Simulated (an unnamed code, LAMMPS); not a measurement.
Crystalline Si, 1000 atoms, one frame of classical dynamics at 300 K, cell scaled from the potential's lattice parameter to the PBE one and held. Cell 27.35 × 27.35 × 27.35 Å, Si1000, 1000 atoms. Prepared with modified Tersoff potential of Kumagai et al. (Si.tersoff.mod) run with LAMMPS: 30 ps at 300 K at fixed volume, last frame. 

Basis: localised support functions (accuracy medium) on a full density matrix. k-points: zone centre alone; occupations: Fermi-Dirac, 0.026 eV; spin polarisation not allowed. Spin-orbit coupling is left out.

Question: Give the energy, gap and bonding at the level PBE, support functions at accuracy medium on the grid of 420 eV run with the unnamed code.

Answer: 
* **energy of this one frame (with the electrons' smearing term) over the static perfect crystal, per atom**: 27 meV/atom
* **Kohn-Sham gap of the cell on its k-mesh**: 0.52 eV
* **coordination (neighbours within 2.789 Å)**: 100.0 % 4-fold
* **Si-Si bonds, mean ± spread**: 2.371 ± 0.046 Å
* **bond angles, mean ± spread**: 109.4° ± 2.6°
* **pressure (static part)**: 0.19 GPa
